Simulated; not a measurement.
## A computed series for PtGe: response to strain

Consider PtGe (space group Pnma, No. 62).

```yaml
crystal:
  lattice:
    - [5.81870, 0.00000, 0.00000]
    - [0.00000, 3.75708, 0.00000]
    - [0.00000, 0.00000, 6.17516]
  atoms:
    - { symbol: Pt, position: [0.99778, 0.25000, 0.19239] }
    - { symbol: Pt, position: [0.49778, 0.25000, 0.30761] }
    - { symbol: Pt, position: [0.00222, 0.75000, 0.80761] }
    - { symbol: Pt, position: [0.50222, 0.75000, 0.69239] }
    - { symbol: Ge, position: [0.18633, 0.25000, 0.58845] }
    - { symbol: Ge, position: [0.68633, 0.25000, 0.91155] }
    - { symbol: Ge, position: [0.81367, 0.75000, 0.41155] }
    - { symbol: Ge, position: [0.31367, 0.75000, 0.08845] }
```

Cartesian axes are those of the cell as printed.

Strains are applied to the cell and any free atomic positions relax; under biaxial strain the out-of-plane vector relaxes too.

Level of theory: PBE, spin-orbit coupling left out.

Notes on the quantities. pressure: mean of the normal stresses, compression positive.

| variant | shortest interatomic distance | pressure |
|---|---|---|
| base | 2.508 Å | 0.0 GPa |
| biaxial strain −3.85 %, plane normal [001], relaxed out of plane | 2.487 Å | 5.8 GPa |
| biaxial strain −2.16 %, plane normal [001], relaxed out of plane | 2.496 Å | 3.2 GPa |
| biaxial strain +0.44 %, plane normal [001], relaxed out of plane | 2.511 Å | -0.6 GPa |
| biaxial strain +1.40 %, plane normal [001], relaxed out of plane | 2.515 Å | -1.8 GPa |
| biaxial strain +1.79 %, plane normal [001], relaxed out of plane | 2.516 Å | -2.2 GPa |
| isotropic strain +4.37 % | 2.528 Å | (withheld) |
| uniaxial strain ε_xx = −2.66 % | 2.491 Å | 4.3 GPa |

Task: What belongs in the blanks?

Result: 
- isotropic strain +4.37 %, pressure: -12.2 GPa

Without a gap, meshes like the base's 8×12×8 leave anisotropic stresses uncertain by several tenths of a GPa, and small strain energies with them. Whether these cells are dynamically stable was not tested. All final runs are without spin polarisation.
